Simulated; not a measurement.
Consider the following.

```yaml
crystal:
  lattice:
    - [-0.00487, 2.10355, 2.10355]
    - [2.10355, -0.00487, 2.10355]
    - [2.10355, 2.10355, -0.00487]
  atoms:
    - { symbol: Mg, position: [0.00000, 0.00000, 0.00000] }
    - { symbol: O, position: [0.50000, 0.50000, 0.50000] }
```

Method: PBEsol, rigid bands (plane waves, PAW, scalar-relativistic). Condition of this run: uniaxial stress along [111] of 1 GPa (compression positive) (the target of the relaxation). Geometry: cell and atoms relaxed with PBEsol, then loaded as said.

Task: What conductivity effective mass do dilute holes have at 300 K, from the conductivity averaged over directions?

Result: 2.2 mₑ. Under this stress the holes are lighter along [111] than across it.

Task: Predict the electron conductivity mass (n e² τ/σ) at 300 K, by direction if it differs.

Result: 0.35 mₑ.

Task: And the band gap?

Result: 4.62 eV at this level; semilocal functionals usually fall short of the measured gap.

Rigid bands, one relaxation time for all states, no polarons. Spin-orbit coupling is left out.
